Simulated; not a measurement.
Start of a relaxation of (BeTe)4/(ZnS)5 zinc blende (111) superlattice on BeTe:

```xyz
18
Lattice="4.0050 0.0000 0.0000 -2.0025 3.4684 0.0000 0.0000 0.0000 28.3979" Properties=species:S:1:pos:R:3 pbc="T T T"
Be     0.0000     0.0000     0.0000
Te     0.0000     0.0000     2.4524
Be     0.0000     2.3123     3.2699
Te     0.0000     2.3123     5.7223
Be     2.0025     1.1561     6.5398
Te     2.0025     1.1561     8.9922
Be     0.0000     0.0000     9.8097
Te     0.0000     0.0000    12.2621
Zn     0.0000     2.3123    13.0538
S      0.0000     2.3123    15.3516
Zn     2.0025     1.1561    16.1175
S      2.0025     1.1561    18.4152
Zn     0.0000     0.0000    19.1811
S      0.0000     0.0000    21.4789
Zn     0.0000     2.3123    22.2448
S      0.0000     2.3123    24.5425
Zn     2.0025     1.1561    25.3085
S      2.0025     1.1561    27.6062
```

Calculation: PBE (plane waves to 420 eV, PAW). Scalar-relativistic, without spin–orbit coupling. Its k-point mesh 9×9×1, Fermi–Dirac width 0.01 eV.

Held fixed: cell quantities a, b, angles; free forces relaxed under 0.02 eV/Å.

**Question.** What does it relax into, and how much energy is released?

**Answer.** The energy falls by 0.463 eV, and the end has space group P3m1, which the start had and the run cannot lower.

```xyz
18
Lattice="4.0050 0.0000 0.0000 -2.0025 3.4684 0.0000 0.0000 0.0000 28.5481" Properties=species:S:1:pos:R:3 pbc="T T T"
Be     0.0000     0.0000    -0.1048
Te     0.0000     0.0000     2.3407
Be     0.0000     2.3123     3.1563
Te     0.0000     2.3123     5.6046
Be     2.0025     1.1561     6.4242
Te     2.0025     1.1561     8.8737
Be     0.0000     0.0000     9.6891
Te     0.0000     0.0000    12.1266
Zn     0.0000     2.3123    13.2515
S      0.0000     2.3123    15.5862
Zn     2.0025     1.1561    16.3001
S      2.0025     1.1561    18.6594
Zn     0.0000     0.0000    19.3748
S      0.0000     0.0000    21.7331
Zn     0.0000     2.3123    22.4473
S      0.0000     2.3123    24.8060
Zn     2.0025     1.1561    25.5240
S      2.0025     1.1561    27.8910
```
